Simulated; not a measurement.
**WS2, alloy series**

The reference is WS$_{2}$ in the 2H-MoS2 type structure (space group P6_3/mmc, No. 194; layered, stacked along the Cartesian z axis).

```cif
data_S4W2
_chemical_formula_sum 'W2 S4'
_space_group_name_H-M_alt 'P 1'
_space_group_IT_number 1
_cell_length_a 3.15429
_cell_length_b 3.15429
_cell_length_c 12.14086
_cell_angle_alpha 90.000
_cell_angle_beta 90.000
_cell_angle_gamma 120.000
loop_
_space_group_symop_operation_xyz
  'x, y, z'
loop_
_atom_site_label
_atom_site_type_symbol
_atom_site_fract_x
_atom_site_fract_y
_atom_site_fract_z
_atom_site_occupancy
W1 W 0.33333 0.66667 0.25000 1
W2 W 0.66667 0.33333 0.75000 1
S1 S 0.33333 0.66667 0.62030 1
S2 S 0.66667 0.33333 0.12030 1
S3 S 0.66667 0.33333 0.37970 1
S4 S 0.33333 0.66667 0.87970 1
```

The other end (x = 1) is ReS₂ (space group P6_3/mmc, No. 194; a hypothetical phase, not in the database extracts checked; layered, stacked along the Cartesian z axis): 16.70 Å³/atom, gap zero; this end may not be an ambient phase.

Re replaces a fraction x of W; each row is one arrangement (x, atoms in the cell, starting space group or random), fully relaxed.

All numbers come from plane-wave PAW DFT at the PBE-D3(BJ) level (unnamed code 420 eV), no SOC, earlier PAW set.

```
Re fraction x           volume per atom (Å³/atom)
----------------------  -------------------------
0                                          17.435
0.25 (P-6m2, 12 atoms)                     17.315
0.25 (Pmm2, 12 atoms)                      17.320
0.5 (Pmma, 12 atoms)                            ?
1                                          16.697
```

Problem. Fit V(x) = (1 − x) V(0) + x V(1) − b x(1 − x) with the ends held (b = 0 is Vegard's rule) to the rows shown and predict the withheld row.

Solution. Least squares on the printed values gives b = -0.36 Å³/atom, against 17.066 Å³/atom from the straight line alone (largest residual 0.003 Å³/atom); this predicts 17.155 Å³/atom, and the run gives 17.130 Å³/atom, 0.025 lower.

These are small ordered cells, not random alloys; other orderings at the same x differ. Spin-orbit coupling, missing from the scalar runs, can matter with W. Whether these cells are dynamically stable was not tested. The final runs are not spin-polarised. An odd electron count without spin: ReW3S8. ReS2 has a high density of states at the Fermi level and may be magnetic at this level.
